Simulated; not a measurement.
Starting structure for O on the 1x1 (111) surface of fcc Rh, one in a 2x1 cell, started at the site 'hollow Rh-Rh-Rh over Rh at depth 4.4 Å'.

```xyz
9
Lattice="5.4164 0.0000 0.0000 -1.3541 2.3454 0.0000 0.0000 0.0000 26.0000" Properties=species:S:1:pos:R:3 pbc="T T T"
Rh     0.0000     1.5636     9.7330
Rh     2.7082     1.5636     9.7330
Rh     1.3541     0.7818    11.9106
Rh     4.0623     0.7818    11.9106
Rh     0.0000     0.0000    14.0894
Rh     2.7082     0.0000    14.0894
Rh     0.0000     1.5636    16.2670
Rh     2.7082     1.5636    16.2670
O      1.3541     0.7818    17.7270
```

Level of theory: PBE (plane waves to 420 eV, PAW).

Slab: 9 atoms, 6.5 Å thick at the start under the adsorbate (thin: gaps and levels are the slab's own); k 6x12x1, smearing 0.1 eV, dipole-corrected; 4 atoms held, the rest relaxed; start symmetry kept, larger cells not searched; no spin, no spin-orbit, no U, no dispersion correction. Held atoms (counted from 1): 1, 2, 3, 4.

Problem. Which atoms move most when this structure relaxes, how far, and what energy is gained?

Solution. the energy falls by 0.43 eV. At the end it is bonded to 3 Rh. In PBE it is, or lies within 0.03 eV of, the lowest of the starts that converged. Moves over a fifth of the largest (Å, atoms counted from 1):

```csv
atom,Δx,Δy,Δz
Rh7,-0.08,-0.05,0.14
O9,0.01,0.00,-0.15
Rh8,-0.03,-0.02,0.06
Rh5,-0.01,0.00,0.04
```

Path of the relaxation:

| step | E − E_final (eV) | largest force component (eV/Å) |
|---|---|---|
| 1 | 0.433 | 2.735 |
| 2 | 0.064 | 1.211 |
| 3 | 0.007 | 0.375 |
| 4 | 0.003 | 0.084 |
| 5 | 0.000 | 0.008 |
